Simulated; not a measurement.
Start of a relaxation of (Si)7/(ZnSe)7 zinc blende (110) superlattice on ZnSe:

```yaml
crystal:
  lattice:
    - [4.05397, 0.00000, 0.00000]
    - [0.00000, 5.73216, 0.00000]
    - [0.00000, 0.00000, 27.24316]
  atoms:
    - { symbol: Si, position: [0.00000, 0.00000, 0.00000] }
    - { symbol: Si, position: [0.50000, 0.25000, 0.00000] }
    - { symbol: Si, position: [0.50000, 0.50000, 0.06845] }
    - { symbol: Si, position: [0.00000, 0.75000, 0.06845] }
    - { symbol: Si, position: [0.00000, 0.00000, 0.13691] }
    - { symbol: Si, position: [0.50000, 0.25000, 0.13691] }
    - { symbol: Si, position: [0.50000, 0.50000, 0.20536] }
    - { symbol: Si, position: [0.00000, 0.75000, 0.20536] }
    - { symbol: Si, position: [0.00000, 0.00000, 0.27381] }
    - { symbol: Si, position: [0.50000, 0.25000, 0.27381] }
    - { symbol: Si, position: [0.50000, 0.50000, 0.34227] }
    - { symbol: Si, position: [0.00000, 0.75000, 0.34227] }
    - { symbol: Si, position: [0.00000, 0.00000, 0.41072] }
    - { symbol: Si, position: [0.50000, 0.25000, 0.41072] }
    - { symbol: Zn, position: [0.50000, 0.50000, 0.48215] }
    - { symbol: Se, position: [0.00000, 0.75000, 0.48215] }
    - { symbol: Zn, position: [0.00000, 0.00000, 0.55655] }
    - { symbol: Se, position: [0.50000, 0.25000, 0.55655] }
    - { symbol: Zn, position: [0.50000, 0.50000, 0.63096] }
    - { symbol: Se, position: [0.00000, 0.75000, 0.63096] }
    - { symbol: Zn, position: [0.00000, 0.00000, 0.70536] }
    - { symbol: Se, position: [0.50000, 0.25000, 0.70536] }
    - { symbol: Zn, position: [0.50000, 0.50000, 0.77976] }
    - { symbol: Se, position: [0.00000, 0.75000, 0.77976] }
    - { symbol: Zn, position: [0.00000, 0.00000, 0.85417] }
    - { symbol: Se, position: [0.50000, 0.25000, 0.85417] }
    - { symbol: Zn, position: [0.50000, 0.50000, 0.92857] }
    - { symbol: Se, position: [0.00000, 0.75000, 0.92857] }
```

Level of theory: PBE (plane waves to 420 eV, PAW). Scalar-relativistic, without spin–orbit coupling. Its k-point mesh 6×4×1, Fermi–Dirac width 0.01 eV.

Held fixed: cell quantities a, b, angles; free forces relaxed under 0.02 eV/Å.

**Question.** What does it relax into, and how much energy is released?

**Answer.** The energy falls by 0.448 eV, and the end has space group Pmm2, which the start had and the run cannot lower.

```yaml
crystal:
  lattice:
    - [4.05397, 0.00000, 0.00000]
    - [0.00000, 5.73216, 0.00000]
    - [0.00000, 0.00000, 27.53436]
  atoms:
    - { symbol: Si, position: [0.00000, 0.99361, 0.00160] }
    - { symbol: Si, position: [0.50000, 0.22772, 0.99879] }
    - { symbol: Si, position: [0.50000, 0.47719, 0.06804] }
    - { symbol: Si, position: [0.00000, 0.71842, 0.06722] }
    - { symbol: Si, position: [0.00000, 0.98020, 0.13608] }
    - { symbol: Si, position: [0.50000, 0.22356, 0.13672] }
    - { symbol: Si, position: [0.50000, 0.47937, 0.20536] }
    - { symbol: Si, position: [0.00000, 0.72302, 0.20536] }
    - { symbol: Si, position: [0.00000, 0.98020, 0.27464] }
    - { symbol: Si, position: [0.50000, 0.22356, 0.27400] }
    - { symbol: Si, position: [0.50000, 0.47719, 0.34268] }
    - { symbol: Si, position: [0.00000, 0.71842, 0.34351] }
    - { symbol: Si, position: [0.00000, 0.99361, 0.40912] }
    - { symbol: Si, position: [0.50000, 0.22772, 0.41194] }
    - { symbol: Zn, position: [0.50000, 0.49142, 0.47911] }
    - { symbol: Se, position: [0.00000, 0.76929, 0.48341] }
    - { symbol: Zn, position: [0.00000, 0.03077, 0.55781] }
    - { symbol: Se, position: [0.50000, 0.27949, 0.55864] }
    - { symbol: Zn, position: [0.50000, 0.52758, 0.63207] }
    - { symbol: Se, position: [0.00000, 0.77764, 0.63127] }
    - { symbol: Zn, position: [0.00000, 0.02692, 0.70536] }
    - { symbol: Se, position: [0.50000, 0.27690, 0.70536] }
    - { symbol: Zn, position: [0.50000, 0.52758, 0.77865] }
    - { symbol: Se, position: [0.00000, 0.77764, 0.77946] }
    - { symbol: Zn, position: [0.00000, 0.03077, 0.85292] }
    - { symbol: Se, position: [0.50000, 0.27949, 0.85208] }
    - { symbol: Zn, position: [0.50000, 0.49142, 0.93161] }
    - { symbol: Se, position: [0.00000, 0.76929, 0.92732] }
```
